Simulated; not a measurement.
**SiC: uniaxial strain ε_zz = −3.00 %**

The parent structure is SiC in the zinc blende structure (space group F-43m, No. 216; a = 4.357 Å). Axes: x, y, z lie along the cube axes.

It is then changed as follows: the cell is compressed by 3.00 % along z with no lateral relaxation; the atoms relax in the strained cell.

Computed with PBEsol, PAW, 420 eV (scalar-relativistic without spin-orbit coupling). Settings: 13×13×13 k-points, 0.05 eV Fermi–Dirac smearing.

```tsv
quantity	base	changed	shift
volume per atom	10.34 Å³	10.03 Å³	-0.31 Å³
space group	F-43m (No. 216)	I-4m2 (No. 119)	–
shortest interatomic distance	1.887 Å	1.868 Å	-0.019 Å
energy relative to the base (free energy F)	0 meV/atom	+11 meV/atom	+11 meV/atom
pressure (mean of the normal stresses, compression positive)	-0.01 GPa	7.07 GPa	+7.08 GPa
band gap	1.24 eV	0.90 eV	-0.345 eV
gap character	–	indirect, Γ → M	–
smallest direct gap	4.45 eV	4.45 eV	-0.006 eV
electron mass	0.62 mₑ along k, 0.22 mₑ across (at X)	0.62 mₑ along k, 0.23 mₑ across (at X)	–
valence-band top at Γ (three highest levels, from the VBM)	0.00, 0.00, 0.00 eV	0.00, -0.20, -0.20 eV	–
valley order (the lowest conduction-band minima on the path, energy above the VBM, named in the base's zone)	X along ⟨100⟩ 1.24 eV	X along [001] 0.90 eV; X along [100] 1.18 eV	–
stress (xx, yy, zz, yz, xz, xy; compression positive)	–	(4.68, 4.68, 11.86, 0.00, 0.00, 0.00) GPa	–
```

Effective masses come from finite differences of ±0.01 Å⁻¹. Along k means along the line from Γ to the band edge. No phonon test of stability was made. Labels are those of the standard path for the cell's own space group.
